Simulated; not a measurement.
H on the unreconstructed (110) surface of RhAl (top plane Al + Rh), one in a 2x2 cell, started at the site 'top Al'

The numbers are results of r2SCAN, at the PBE geometry (plane waves to 500 eV, PAW), not measurements.

Set-up: 33 atoms, 6.5 Å thick at the start under the adsorbate (thin: gaps and levels are the slab's own); mesh 5x4x1; 0.1 eV smearing; dipole correction on; single point; on the structure that PBE left, with the lower half of the slab fixed and H held right above Al by symmetry (so the site need not be a minimum); no spin, no spin-orbit, no U, no dispersion correction.

The adsorption energy against ½ H2(g) at the same level is 0.71 eV. The work function of the top face is 4.99 eV and the change of the work function is 0.11 eV. The step from the bottom vacuum level to the top one changes by 0.11 eV from that of the clean slab. The height of the binding atom over the top host atoms is 1.793 Å and the nearest host atoms of the binding atom comes out as Al at 1.65 Å, Rh at 3.22 Å, Rh at 3.22 Å. The host atoms bonded to the adsorbate at the end comes out as Al and the cost comes out as roughly 5 core-minutes.

A negative energy means that adsorption releases energy.
